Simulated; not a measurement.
Adsorption energy and surface dipole of H2 on the (0001) surface of quartz-type GeO2 (a metastable polymorph) (every outer O closed by H; a constructed slab, bottom: O), one in a cell of 22 Å², started at the site 'top H', worked from the runs' numbers; total energies count from the potentials' own zero.

Host crystal: quartz-type GeO2, with a band gap (PBE, scalar-relativistic without spin-orbit coupling).

Computed with PBE with D3(BJ) dispersion (plane waves to 420 eV, PAW).

Set-up: 20 atoms, 8.0 Å thick at the start with caps and adatoms under the adsorbate (thin: gaps and levels are the slab's own); mesh 5x5x1; 0.01 eV smearing; dipole correction on; 9 atoms held, the rest relaxed; no symmetry held; no spin, no spin-orbit, no U. At the end no host atom lies within bonding distance. In D3-corrected PBE this state lies 0.04 eV over the lowest of the starts that converged ('top H #2').

```
quantity                                                            value
----------------------------------------------------------  -------------
slab with the adsorbate                                     -22951.192 eV
clean slab, same cell and mesh                              -22919.409 eV
reference, H2(g)                                               -31.747 eV
area of the cell                                                 22.44 Å²
change of the step from the bottom to the top vacuum level      -0.052 eV
```

**Question.** What is the adsorption energy against this reference?

**Answer.** E(slab + adsorbate) − E(slab) − E(reference) = -0.04 eV, so in this state the adsorbate is more stable than in the reference, at a coverage of 4.46 a nm².
